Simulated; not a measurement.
The slab is MgO(100), 3x3 primitive surface cells, 3 layers, lowest layer fixed; cell 8.9 x 8.9 Å; two cation sites carry OH and two anion sites H; 18 atoms held. These are PBE-D3(BJ) (plane waves to 420 eV, PAW) values and carry that method's errors. Sampling: 1x1x1 k points. The slab states were run without spin polarisation. Results hold for this slab, coverage and mesh. No zero-point or entropy terms are included. Each state was relaxed from one prepared geometry.

End state of this step: the surface fragment of TMA exchanges a second ligand with a neighbouring O-H group. Atoms near the product:

```csv
atom,x (Å),y (Å),z (Å)
Mg(0),0.003,8.907,5.234
O(1),1.448,10.375,5.268
O(13),1.492,7.443,5.256
Mg(18),2.969,8.922,5.261
O(19),4.472,10.437,5.309
Mg(24),2.824,11.828,5.522
Mg(30),2.906,5.997,5.186
O(31),4.467,7.419,5.283
Mg(36),5.953,8.923,5.243
O(54),2.782,12.469,7.520
H(55),2.004,8.197,8.009
O(56),0.674,5.258,7.511
H(57),0.422,5.437,8.429
H(58),1.443,4.584,7.534
Al(a0),4.260,4.327,7.406
C(a1),2.862,8.823,8.284
H(a2),2.674,9.873,8.025
H(a3),3.038,8.752,9.364
H(a4),3.758,8.451,7.764
C(a5),5.623,5.061,8.602
H(a6),5.635,6.161,8.532
H(a7),5.450,4.793,9.652
H(a8),6.624,4.709,8.307
```

Question: What energy does it take to move CH4 into the gas, one a cell, with the surface relaxed behind it, and what are its closest contacts before it leaves?

Answer: 0.29 eV. Its closest contacts to the rest of the cell: H(a2)...O(54) 2.65 Å, H(a4)...Mg(18) 2.67 Å, H(a4)...O(31) 2.78 Å.

Here TMA is trimethylaluminium monomer, Al(CH3)3.
